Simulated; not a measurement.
A 64-atom cell of Te on the Ge site in germanium, charge 0, off equilibrium (a step of a relaxation). The numbers are results of PBE, PAW (plane waves to 420 eV), not measurements. 2×2×2 shifted k-points, no spin polarisation. The relaxation began from host sites, with small random moves.

```
64
Lattice="11.520 0.000 0.000 0.000 11.520 0.000 0.000 0.000 11.520" Properties=species:S:1:pos:R:3 pbc="T T T"
Te    -0.056     0.013     0.018
Ge    -0.002     2.888     2.877
Ge     1.395     1.458     1.405
Ge     1.442     4.312     4.324
Ge     2.885     0.007     2.882
Ge     2.879     2.871    -0.002
Ge     4.321     1.449     4.318
Ge     4.320     4.319     1.449
Ge    -0.003    -0.006     5.754
Ge     0.002     2.883     8.632
Ge     1.446     1.437     7.194
Ge     1.437     4.319    10.088
Ge     2.884    -0.001     8.632
Ge     2.885     2.875     5.754
Ge     4.318     1.440    10.089
Ge     4.316     4.312     7.199
Ge     0.003     5.757    -0.008
Ge    -0.005     8.638     2.887
Ge     1.441     7.203     1.448
Ge     1.448    10.081     4.317
Ge     2.880     5.766     2.874
Ge     2.888     8.640    -0.005
Ge     4.313     7.204     4.317
Ge     4.323    10.085     1.433
Ge     0.009     5.760     5.758
Ge     0.003     8.638     8.632
Ge     1.448     7.202     7.204
Ge     1.484    10.040    10.085
Ge     2.882     5.768     8.643
Ge     2.884     8.633     5.764
Ge     4.314     7.202    10.073
Ge     4.328    10.077     7.197
Ge     5.764    -0.003     0.008
Ge     5.760     2.875     2.873
Ge     7.205     1.439     1.447
Ge     7.197     4.316     4.327
Ge     8.634    -0.001     2.886
Ge     8.647     2.884    -0.003
Ge    10.075     1.447     4.322
Ge    10.076     4.322     1.432
Ge     5.758     0.008     5.764
Ge     5.757     2.887     8.644
Ge     7.203     1.446     7.194
Ge     7.194     4.325    10.076
Ge     8.634    -0.007     8.638
Ge     8.640     2.885     5.752
Ge    10.116     1.481    10.104
Ge    10.082     4.326     7.194
Ge     5.767     5.757     0.005
Ge     5.758     8.642     2.889
Ge     7.198     7.207     1.434
Ge     7.208    10.083     4.319
Ge     8.638     5.753     2.886
Ge     8.640     8.638    -0.009
Ge    10.076     7.200     4.328
Ge    10.084    10.133     1.412
Ge     5.767     5.764     5.756
Ge     5.758     8.647     8.645
Ge     7.197     7.200     7.208
Ge     7.200    10.088    10.077
Ge     8.639     5.768     8.643
Ge     8.637     8.646     5.766
Ge    10.084     7.193    10.083
Ge    10.077    10.075     7.193
```

### Question
Which atoms (counted from 1) feel the largest forces, and how much energy is released by the end of this relaxation?

### Answer

| atom | Fx | Fy | Fz | size (eV/Å) |
|---|---|---|---|---|
| Ge56 | -1.89 | -2.24 | 2.05 | 3.57 |
| Ge47 | -1.88 | 1.23 | -1.86 | 2.91 |
| Ge3 | 1.75 | 1.25 | 1.74 | 2.77 |
| Ge28 | 0.70 | -0.73 | -1.23 | 1.59 |
| Te1 | 1.11 | -0.25 | -0.86 | 1.43 |
| Ge22 | 0.14 | -0.21 | 0.49 | 0.56 |
Relaxation lowers the energy by 1.43 eV.
